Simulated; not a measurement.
Model: wurtzite AlN(10-10), 3x2 cell, 3 double layers, lowest double layer fixed; cell 9.3 x 10.0 Å; two cation sites carry OH and two anion sites H; about 6 Å thick over the host's atoms, 24 atoms held. Calculation: PBE-D3(BJ) (plane waves to 420 eV, PAW). k mesh 1 x 1 x 1. The slab states were run without spin polarisation. A thicker slab, a larger cell or a denser mesh can move such energies by a tenth of an eV or more. Energies are static: no zero-point or thermal part. Each state was relaxed from one prepared geometry.

One B2H6 a cell is brought to wurtzite AlN(10-10) with two OH and two H. Relaxed result near the molecule:

```
atom     x (Å)   y (Å)   z (Å)
------  ------  ------  ------
N(0)     0.020   1.857   7.191
Al(1)    0.011   0.079   7.034
Al(2)    1.552   2.477   6.395
N(12)    0.009  -3.122   7.230
N(15)    1.565  -0.646   6.341
N(24)    3.102   1.882   7.181
Al(25)   3.105   0.115   7.008
N(36)    3.109  -3.131   7.230
N(39)    4.666  -0.656   6.385
N(63)   -1.553  -0.651   6.373
H(73)    3.083   3.756   9.360
H(76)    3.076  -2.890   8.228
B(a0)    2.400   0.415   9.563
B(a1)    0.667   0.415   9.535
H(a2)    1.533  -0.233  10.333
H(a3)    1.547   1.180   8.894
H(a4)    2.932  -0.473   8.904
H(a5)    3.086   1.101  10.250
H(a6)    0.172  -0.504   8.890
H(a7)   -0.031   1.094  10.213
```

Task: What is the adsorption energy against the free B2H6 and the slab before, and how much of it is dispersion?

Result: -1.01 eV (negative: bound); the D3 term gives -0.50 eV of it. Its closest contacts to the rest of the cell: H(a6)...Al(1) 1.95 Å, H(a4)...Al(25) 1.99 Å, H(a3)...N(0) 2.38 Å.
